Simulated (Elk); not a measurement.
# How far to go with the basis cutoff: TiC (I4mm, 2 atoms in the cell)

```yaml
crystal:
  lattice:
    - [0.00000, 2.15850, 2.15850]
    - [2.15850, 0.00000, 2.15850]
    - [2.15850, 2.15850, 0.00000]
  atoms:
    - { symbol: Ti, position: [0.01158, 0.01158, 0.98842] }
    - { symbol: C, position: [0.50000, 0.50000, 0.50000] }
```

Level of theory: PBE, all-electron FP-LAPW, Elk's shipped species files, default APW+lo basis (Elk).

Base settings: xctype = 20; swidth = 0.00367493 Ha; ngridk = 5 5 5; rmtscf = 0.89; maxscl = 100.

The second cell is the first with its lattice scaled by 0.98.

The mesh stays at the base's, so the ladder's end is converged at best in this setting alone.

Only quantities that move along the ladder and can be compared are tabulated.

The starting cell has typed, rounded lattice constants, without a prior relaxation at this level. Its lattice was rescaled by up to half a per cent. One atom was moved a little off its site on purpose. Spin polarisation is off. Values depend on the basis (sphere radii, cutoffs, local orbitals), which need not be converged. Without a gap this mesh is coarse (it stands for a supercell whose shortest vector is 15 Å).

Steps (rgkmax): 4.14; 4.43; 4.7; 4.95; 5.19; 5.42; 5.86; 6.26; 6.64; 7.34; 7.67; 8.13; 8.57; 9.26; 9.9.

Task: What is the coarsest rgkmax that holds the energy of the compressed cell less the first within 1 meV/atom of the last step, with all finer ones?

Result: 7.67; the step before is off by 1.9 meV/atom.

Task: What is the coarsest rgkmax that holds the free energy within 5 meV/atom of the last step, with all finer ones?

Result: 8.13; the step before is off by 9.3 meV/atom.

```csv
rgkmax,free energy less the last step's (meV/atom),energy of the compressed cell less the first (meV/atom)
4.14,2659.41,76.01
4.43,1874.79,-11.37
4.7,1308.72,61.25
4.95,1003.67,-21.02
5.19,687.18,31.68
5.42,512.17,17.54
5.86,237.82,46.47
6.26,114.05,60.27
6.64,60.07,52.87
7.34,17.78,49.57
7.67,9.25,50.89
8.13,3.95,50.75
8.57,1.46,51.01
9.26,0.28,51.24
9.9,0.00,51.48
```

The energy difference between the two cells stays within 1 meV/atom of the last step's from 7.67 on, the total only from 9.26 on: much of the error is common to both cells and cancels.

Left out of this page: 1 run of the series failed or unconverged.
